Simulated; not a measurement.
```yaml
crystal:
  lattice:
    - [3.65287, 0.00000, 0.00000]
    - [-1.82643, 3.16347, 0.00000]
    - [0.00000, 0.00000, 31.51070]
  atoms:
    - { symbol: Y, position: [0.00000, 0.00000, 0.00126] }
    - { symbol: Y, position: [0.33333, 0.66667, 0.09252] }
    - { symbol: Y, position: [0.00000, 0.00000, 0.18286] }
    - { symbol: Y, position: [0.33333, 0.66667, 0.27341] }
    - { symbol: Y, position: [0.00000, 0.00000, 0.36386] }
    - { symbol: Y, position: [0.33333, 0.66667, 0.45432] }
    - { symbol: Y, position: [0.00000, 0.00000, 0.54477] }
    - { symbol: Y, position: [0.33333, 0.66667, 0.63533] }
    - { symbol: Y, position: [0.00000, 0.00000, 0.72566] }
    - { symbol: Y, position: [0.33333, 0.66667, 0.81692] }
    - { symbol: Y, position: [0.66667, 0.33333, 0.90909] }
```

These are PBE (plane waves to 420 eV, PAW) values and carry that method's errors. No spin–orbit coupling. Its k-point mesh 27×27×4, Fermi–Dirac width 0.1 eV.

Q: This stack holds a planar fault. Which, and at what energy?

A: 1 × E fault in 2H of Y, layers chhhhhhhhcc; about 135 mJ/m² each.
